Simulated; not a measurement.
**A computed series for ZnCu2SnS4: response to strain**

The reference is ZnCu2SnS4 (space group I-4, No. 82; a = 5.374 Å, c = 10.755 Å). Axes: x, y, z lie along a, b, c of the conventional cell.

Strains are applied to the cell and any free atomic positions relax.

All numbers come from PBEsol, no SOC.

Notes on the quantities. band gap: uncertain: the Fermi level lies in a band; the base alone; pressure: mean of the normal stresses, compression positive.

```json
[
 {"case": "base", "band gap": "0.11 eV", "pressure": "-0.01 GPa", "shortest interatomic distance": "2.271 Å"},
 {"case": "uniaxial strain ε_zz = −3.00 %", "band gap": "0.15 eV", "pressure": "2.59 GPa", "shortest interatomic distance": "2.248 Å"},
 {"case": "uniaxial strain ε_zz = −2.25 %", "band gap": "0.14 eV", "pressure": "1.90 GPa", "shortest interatomic distance": "2.254 Å"},
 {"case": "uniaxial strain ε_zz = −1.50 %", "band gap": "0.13 eV", "pressure": "…", "shortest interatomic distance": "2.260 Å"},
 {"case": "uniaxial strain ε_zz = −0.75 %", "band gap": "0.12 eV", "pressure": "…", "shortest interatomic distance": "2.266 Å"}
]
```

### Question
Some entries are withheld; estimate them.

### Answer

- uniaxial strain ε_zz = −1.50 %, pressure: 1.24 GPa
- uniaxial strain ε_zz = −0.75 %, pressure: 0.61 GPa

Whether these cells are dynamically stable was not tested. The final runs are not spin-polarised. The zero or small gap of ZnCu2SnS4 can change with the level of theory.
